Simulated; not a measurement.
## AlP, response to strain

Take AlP in the zinc blende structure (space group F-43m, No. 216) as the base.

```
CELL_PARAMETERS angstrom
      0.00000     2.73931     2.73931
      2.73931     0.00000     2.73931
      2.73931     2.73931     0.00000
ATOMIC_POSITIONS crystal
  P  0.25000 0.25000 0.25000
  Al 0.00000 0.00000 0.00000
```

Cartesian axes are those of the cell as printed.

Strains are applied to the cell and any free atomic positions relax; under biaxial strain the out-of-plane vector relaxes too.

Method: Kohn–Sham DFT with the r2SCAN functional, run with PAW and 500 eV plane waves, without spin-orbit coupling.

Notes on the quantities. energy relative to the base: free energy F; pressure: mean of the normal stresses, compression positive.

```tsv
change	smallest direct gap	energy relative to the base	pressure
base	3.91 eV	0 meV/atom	0.00 GPa
biaxial strain +1.86 %, plane normal [001], relaxed out of plane	(withheld)	+5.9 meV/atom	-1.63 GPa
biaxial strain +0.78 %, plane normal [111], relaxed out of plane	(withheld)	+1.6 meV/atom	-1.03 GPa
uniaxial strain ε_yy = +2.12 %	3.68 eV	+3.9 meV/atom	-1.84 GPa
uniaxial strain ε_zz = +0.81 %	3.82 eV	+0.6 meV/atom	-0.72 GPa
tensor shear ε_xz = −1.01 %	3.79 eV	+1.8 meV/atom	0.00 GPa
```

Question: Complete the table.

Answer: 
- biaxial strain +1.86 %, plane normal [001], relaxed out of plane, smallest direct gap: 3.62 eV
- biaxial strain +0.78 %, plane normal [111], relaxed out of plane, smallest direct gap: 3.72 eV

Stability against distortions was not tested.
